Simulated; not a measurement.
Starting structure for F on the 1x1 (10-10) surface of wurtzite ZnO (cut with top plane O + Zn), one in a 1x1 cell, started at the site 'hollow O-O-Zn-Zn-Zn'.

Host crystal: wurtzite ZnO, with a band gap (PBE, scalar-relativistic without spin-orbit coupling).

```xyz
17
Lattice="3.2795 0.0000 0.0000 0.0000 5.2938 0.0000 0.0000 0.0000 28.5000" Properties=species:S:1:pos:R:3 pbc="T T T"
O      1.6397     1.9980     9.5337
Zn     1.6397     5.4592     9.8703
O      0.0000     4.6170    10.4747
Zn     0.0000     2.6193    10.3425
O      0.0000     1.9680    12.3364
Zn     0.0000     5.2726    12.4339
O      1.6397     4.6064    13.3227
Zn     1.6397     2.5965    13.2567
O      1.6397     1.9595    15.1773
Zn     1.6397     5.2434    15.2433
O      0.0000     4.6149    16.1636
Zn     0.0000     2.6257    16.0661
O      0.0000     1.9701    18.0253
Zn     0.0000     5.2662    18.1575
O      1.6397     4.6449    18.9663
Zn     1.6397     2.8123    18.6297
F      0.0000     3.4914    19.7463
```

These are PBE (plane waves to 420 eV, PAW) values and carry that method's errors.

Set-up: 17 atoms, 9.4 Å thick at the start under the adsorbate (thin: gaps and levels are the slab's own); mesh 6x4x1; 0.01 eV smearing; dipole correction on; 8 atoms held, the rest relaxed; start symmetry kept, larger cells not searched; spin-polarised, no spin-orbit, no U, no dispersion correction. Held atoms (counted from 1): 1, 2, 3, 4, 5, 6, 7, 8.

Task: Which atoms move most when this structure relaxes, how far, and what energy is gained?

Result: the energy falls by 1.85 eV; the adsorbate broke or entered a bond of the host. The run ends with a moment of 0.6 μB a cell, a value that depends on the mesh. At the end it is bonded to 2 Zn. In PBE this state lies 0.06 eV over the lowest of the starts that converged ('hollow O', where the adsorbate rearranged the host). Moves over a fifth of the largest (Å, atoms counted from 1):

| atom | Δx | Δy | Δz |
|---|---|---|---|
| F17 | 0.00 | -1.03 | 0.71 |
| Zn16 | 0.00 | -0.23 | 0.69 |
| O15 | 0.00 | -0.21 | -0.30 |

Path of the relaxation:

```json
[
 {"step": "1", "E − E_final (eV)": "1.846"},
 {"step": "2", "E − E_final (eV)": "1.108"},
 {"step": "4", "E − E_final (eV)": "0.215"},
 {"step": "5", "E − E_final (eV)": "0.081"},
 {"step": "7", "E − E_final (eV)": "0.008"},
 {"step": "8", "E − E_final (eV)": "0.001"},
 {"step": "10", "E − E_final (eV)": "0.000"},
 {"step": "11", "E − E_final (eV)": "0.000"}
]
```
